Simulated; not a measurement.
**LiNbO3: uniaxial strain ε_xx = +3.00 %**

The reference is LiNbO₃ (space group R3c, No. 161).

```yaml
crystal:
  lattice:
    - [2.59494, 1.49819, 4.67151]
    - [-2.59494, 1.49819, 4.67151]
    - [0.00000, -2.99637, 4.67151]
  atoms:
    - { symbol: Li, position: [0.28074, 0.28074, 0.28074] }
    - { symbol: Li, position: [0.78074, 0.78074, 0.78074] }
    - { symbol: Nb, position: [0.99950, 0.99950, 0.99950] }
    - { symbol: Nb, position: [0.49950, 0.49950, 0.49950] }
    - { symbol: O, position: [0.10960, 0.35709, 0.72016] }
    - { symbol: O, position: [0.72016, 0.10960, 0.35709] }
    - { symbol: O, position: [0.35709, 0.72016, 0.10960] }
    - { symbol: O, position: [0.22016, 0.85709, 0.60960] }
    - { symbol: O, position: [0.85709, 0.60960, 0.22016] }
    - { symbol: O, position: [0.60960, 0.22016, 0.85709] }
```

Cartesian axes are those of the cell as printed.

Modification: uniaxial strain ε_xx = +3.00 %, all other strain components held at zero; the atoms relax in the strained cell.

Calculations: plane-wave PAW DFT at the PBE level (unnamed code 420 eV), without spin-orbit coupling. Settings: 8×8×8 k-points, 0.05 eV Fermi–Dirac smearing.

```csv
quantity,base,changed,shift
shortest interatomic distance,188.4 pm,187.5 pm,-0.98 pm
energy relative to the base (free energy F),0 meV/atom,+5.1 meV/atom,+5.1 meV/atom
"pressure (mean of the normal stresses, compression positive)",0.01 GPa,-2.56 GPa,-2.57 GPa
band gap (an upper bound: an edge found on the path is not a true extremum; the changed cell),3.54 eV,3.45 eV,-0.083 eV
largest internal atomic displacement,–,0.062 Å,–
"stress (xx, yy, zz, yz, xz, xy; compression positive)",–,"(-4.75, -1.47, -1.47, -0.44, 0.00, 0.00) GPa",–
```

Final structure:

```
CELL_PARAMETERS angstrom
      2.67278     1.49819     4.67151
     -2.67278     1.49819     4.67151
      0.00000    -2.99637     4.67151
ATOMIC_POSITIONS crystal
  Li 0.27952 0.28174 0.28152
  Li 0.78174 0.77952 0.78152
  Nb 0.00023 0.99328 0.00594
  Nb 0.49328 0.50023 0.50594
  O  0.12070 0.34683 0.71559
  O  0.72676 0.11321 0.35166
  O  0.34976 0.72217 0.11239
  O  0.22217 0.84976 0.61239
  O  0.84683 0.62070 0.21559
  O  0.61321 0.22676 0.85166
```

Semilocal Kohn–Sham gaps tend to fall short of experiment. Whether these cells are dynamically stable was not tested.
